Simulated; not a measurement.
## Polytypes of AlN

Each stacking of close-packed layers was relaxed in full (another structure type may lie lower); h and c name layers with hexagonal and cubic neighbours, and n counts the layers along c. The k-point meshes leave errors of the order of half a meV per atom in these differences.

Methods: PBE (plane waves to 420 eV, PAW); HSE06 (plane waves to 420 eV, PAW). Geometries and values that name no level are of the first. No spin–orbit coupling; PBE gaps are too small against experiment. HSE06 ran on meshes of its own (6×6×6); its edges and gaps are taken over the mesh and over extra points off it, mostly where PBE has its edges.

```json
[
 {"polytype (h, c layers)": "3C (c)", "hexagonality (%)": "0", "space group": "F-43m", "a (Å)": "3.113", "c/(n a)": "0.8165", "E − E(3C), PBE (meV/atom)": "0.0", "PBE gap (eV)": "3.31", "HSE06 gap (eV)": "4.53"},
 {"polytype (h, c layers)": "6H (hcchcc)", "hexagonality (%)": "33", "space group": "P6_3mc", "a (Å)": "3.118", "c/(n a)": "0.8124", "E − E(3C), PBE (meV/atom)": "-6.7", "PBE gap (eV)": "3.80", "HSE06 gap (eV)": "–"},
 {"polytype (h, c layers)": "10H (hccccchhch)", "hexagonality (%)": "40", "space group": "P3m1", "a (Å)": "3.119", "c/(n a)": "0.8115", "E − E(3C), PBE (meV/atom)": "-7.9", "PBE gap (eV)": "–", "HSE06 gap (eV)": "–"},
 {"polytype (h, c layers)": "5H (hccch)", "hexagonality (%)": "40", "space group": "P3m1", "a (Å)": "3.119", "c/(n a)": "0.8115", "E − E(3C), PBE (meV/atom)": "-7.9", "PBE gap (eV)": "3.69", "HSE06 gap (eV)": "–"},
 {"polytype (h, c layers)": "9H (hcccchhhc)", "hexagonality (%)": "44", "space group": "P3m1", "a (Å)": "3.120", "c/(n a)": "0.8109", "E − E(3C), PBE (meV/atom)": "-8.9", "PBE gap (eV)": "–", "HSE06 gap (eV)": "–"},
 {"polytype (h, c layers)": "4H (hchc)", "hexagonality (%)": "50", "space group": "P6_3mc", "a (Å)": "3.121", "c/(n a)": "0.8101", "E − E(3C), PBE (meV/atom)": "-10.2", "PBE gap (eV)": "4.00", "HSE06 gap (eV)": "–"},
 {"polytype (h, c layers)": "9R (hch)", "hexagonality (%)": "67", "space group": "R3m", "a (Å)": "3.124", "c/(n a)": "0.8075", "E − E(3C), PBE (meV/atom)": "-13.8", "PBE gap (eV)": "4.01", "HSE06 gap (eV)": "–"}
]
```
